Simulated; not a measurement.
Worked calculations on one periodic cell of amorphous hafnia (Hf₃₂O₆₄): Hf32O64, 96 atoms, volume 1312.2 Å³, made by a melt-quench on the CHGNet potential and relaxed with DFT. O atoms were pushed apart under 1.9 Å during the dynamics, to hinder bonds among them. It is a model cell: composition and starting density were chosen by hand, and all elements were melted together. The numbers are results of PBE, scalar-relativistic without spin-orbit coupling (plane waves to 420 eV, PAW), not measurements. Sampling: a 2×2×2 Γ-centred mesh; Fermi-Dirac width 0.02 eV; no spin polarisation. Its volume was relaxed, its shape was free, and it stands at a mean pressure of 0.0 GPa with stress components up to 0.0 GPa; the relaxation ran on the zone centre alone. Its density went from a set 8.50 to 8.52 g/cm³. The cell is small and was quenched far faster than a real film, so it is one sample of the glass.

Total energies at the same level (extrapolated to zero smearing): the glass cell -539556.594 eV at 0.0 GPa; HfO2 (P2_1/c), relaxed, -67446.7201 eV for 12 atoms.

**Question.** How much energy would crystallisation to that phase release at 0 K?

**Answer.** Per atom: -539556.594/96 − (-67446.7201/12) = -5620.3812 − (-5620.5600) = +0.1788 eV. A formula unit has 3 atoms, so this is 3 × 0.1788 = 0.536 eV, or 52 kJ/mol (1 eV = 96.485 kJ/mol). Read it as an upper bound for a slowly cooled glass; no measured value is set beside it.

**Question.** Count formal charges (Hf +4, O -2). What does the count lead one to expect at the Fermi level, and what does the calculation give?

**Answer.** 32 × (+4) + 64 × (-2) = 0. The charges balance, so the anion-derived valence states can be full and a gap can open. On this mesh the highest filled and lowest empty level lie 3.97 eV apart, the PBE gap of this cell.
